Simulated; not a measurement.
Start of a relaxation of fcc Al (1 1 0) on cubic CsPbBr3 (1 1 0) (film strained to the substrate, started from cuts of the bulks and a machine-learned relaxation; slabs Cs3Pb3Br11 and Al32, which can lie off the formulas), prepared with a machine-learned potential:

```
CELL_PARAMETERS angstrom
      8.48528     0.00000     0.03205
      0.00000     6.00000    -0.00410
      1.51736    -3.01829    26.63181
ATOMIC_POSITIONS crystal
  Cs 0.65735 0.08307 0.13801
  Pb 0.14682 0.54927 0.10889
  Br 0.88190 0.38455 0.03894
  Br 0.42900 0.33892 0.03996
  Br 0.12565 0.05039 0.12405
  Cs 0.10061 0.13056 0.28452
  Pb 0.60949 0.63666 0.27574
  Br 0.39600 0.60903 0.18765
  Br 0.88098 0.60015 0.19307
  Br 0.62470 0.14050 0.28194
  Cs 0.58321 0.15949 0.42505
  Pb 0.07151 0.70629 0.44346
  Br 0.86317 0.68205 0.35408
  Br 0.35710 0.66695 0.36398
  Br 0.06606 0.20573 0.43182
  Br 0.31801 0.85456 0.51767
  Br 0.76854 0.80199 0.51341
  Al 0.42081 0.11720 0.64478
  Al 0.42466 0.61740 0.64403
  Al 0.92790 0.11169 0.64118
  Al 0.92119 0.61427 0.64257
  Al 0.67855 0.34164 0.60436
  Al 0.68343 0.84390 0.60201
  Al 0.18200 0.35722 0.60275
  Al 0.18581 0.83619 0.60037
  Al 0.38135 0.66752 0.74759
  Al 0.38233 0.16946 0.74810
  Al 0.88460 0.66600 0.74588
  Al 0.88398 0.16512 0.74494
  Al 0.64164 0.89676 0.70523
  Al 0.64102 0.39736 0.70571
  Al 0.14505 0.89502 0.70386
  Al 0.14401 0.39348 0.70440
  Al 0.36235 0.22339 0.85131
  Al 0.35989 0.72241 0.85107
  Al 0.86076 0.22112 0.84817
  Al 0.86169 0.71733 0.84902
  Al 0.61641 0.45116 0.80829
  Al 0.61732 0.94737 0.80777
  Al 0.12053 0.45020 0.80807
  Al 0.11899 0.94969 0.80751
  Al 0.34688 0.78955 0.95235
  Al 0.34928 0.29696 0.95436
  Al 0.84912 0.80438 0.94994
  Al 0.84905 0.28053 0.95099
  Al 0.60034 0.02114 0.91041
  Al 0.60897 0.52254 0.91178
  Al 0.11143 0.02327 0.91127
  Al 0.10473 0.51926 0.91239
```

All values below come from PBE (plane waves to 420 eV, PAW). Spin–orbit coupling is left out; the runs are not spin-polarised. Its k-point mesh 3×5×1, Fermi–Dirac width 0.05 eV.

Held fixed: cell quantities a, b, gamma; free forces relaxed under 0.04 eV/Å.

What does it relax into, and how much energy is released?

The energy falls by 0.961 eV, and the end has space group P1.

```
CELL_PARAMETERS angstrom
      8.48491     0.00083     0.08582
      0.00122     5.99729    -0.18038
      1.68384    -3.79870    27.14198
ATOMIC_POSITIONS crystal
  Cs 0.56535 0.96461 0.12231
  Pb 0.07156 0.46446 0.12408
  Br 0.82904 0.40839 0.04510
  Br 0.36877 0.40976 0.04989
  Br 0.08387 0.97046 0.13287
  Cs 0.03193 0.07948 0.27667
  Pb 0.53929 0.58160 0.27736
  Br 0.25454 0.53307 0.21601
  Br 0.75651 0.51019 0.18368
  Br 0.54389 0.08074 0.27653
  Cs 0.52260 0.20131 0.43133
  Pb 0.01349 0.70103 0.43082
  Br 0.82150 0.62937 0.34061
  Br 0.32856 0.65506 0.37179
  Br 0.00234 0.19306 0.42118
  Br 0.25641 0.76007 0.50995
  Br 0.71799 0.75973 0.50535
  Al 0.45210 0.11049 0.64552
  Al 0.45130 0.62138 0.64544
  Al 0.94967 0.10963 0.64464
  Al 0.95065 0.61999 0.64493
  Al 0.70964 0.33527 0.60566
  Al 0.71144 0.83255 0.59947
  Al 0.21009 0.33550 0.60742
  Al 0.21056 0.83550 0.60157
  Al 0.42677 0.69462 0.75032
  Al 0.42684 0.18639 0.75028
  Al 0.92636 0.69328 0.74971
  Al 0.92635 0.18593 0.74945
  Al 0.68764 0.90301 0.70257
  Al 0.68666 0.40737 0.70413
  Al 0.18743 0.90420 0.70353
  Al 0.18733 0.40856 0.70530
  Al 0.40251 0.26725 0.85241
  Al 0.40320 0.76303 0.85080
  Al 0.90281 0.26692 0.85136
  Al 0.90268 0.76179 0.84970
  Al 0.66330 0.47656 0.80460
  Al 0.66349 0.98448 0.80468
  Al 0.16393 0.47704 0.80527
  Al 0.16366 0.98429 0.80545
  Al 0.38025 0.83557 0.94923
  Al 0.37809 0.33692 0.95554
  Al 0.87966 0.83479 0.94763
  Al 0.87883 0.33529 0.95331
  Al 0.63799 0.05992 0.90936
  Al 0.63818 0.54925 0.90953
  Al 0.13974 0.06089 0.91026
  Al 0.13938 0.55061 0.91011
```
